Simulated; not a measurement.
SiH3 on the (100) surface of germanium (p(2x2) alternately buckled dimers; a constructed slab, bottom: dihydride, held), one in a cell of 66 Å², started at the site 'bridge Ge-Ge (span 4.1 Å)'

All values below come from r2SCAN, at the PBE geometry (plane waves to 500 eV, PAW).

Slab: 44 atoms, 11.3 Å thick at the start with caps and adatoms under the adsorbate (thin: gaps and levels are the slab's own); k 3x3x1, smearing 0.01 eV, dipole-corrected; single point; no symmetry held, on the structure that PBE left; spin-polarised, ending with about 0.3 μB a cell, a value that depends on the mesh; orders that need a larger cell were not tried, no spin-orbit, no U, no dispersion correction. The slab shows no gap over 0.04 eV on its mesh. The program's check for a lower electronic state was not made. At the end it is bonded to Ge. In PBE this state lies 0.05 eV over the lowest of the starts that converged ('hollow Ge-Ge-Ge over Ge at depth 3.0 Å').

```yaml
adsorption energy against SiH4(g) − ½ H2(g) at the same level: -506 meV
work_function_of_the_top_face: 4.36 eV
change_of_the_step_from_the_bottom_to_the_top_vacuum_level_against_the_clean_slab: -0.067 eV
height of the binding atom over the mean of the host atoms within 0.3 Å of the top one: 1.866 Å
nearest_host_atoms_of_the_binding_atom: Ge at 2.41 Å, Ge at 4.08 Å, Ge at 4.10 Å
caution: the clean host was not checked against rearrangement in a larger or rattled cell
note: in the relaxation the adsorbate left its starting site by 2.2 Å
cost: around 40 core-minutes (rough)
```

A negative adsorption energy means that the adsorbate is more stable on the surface than in its reference.
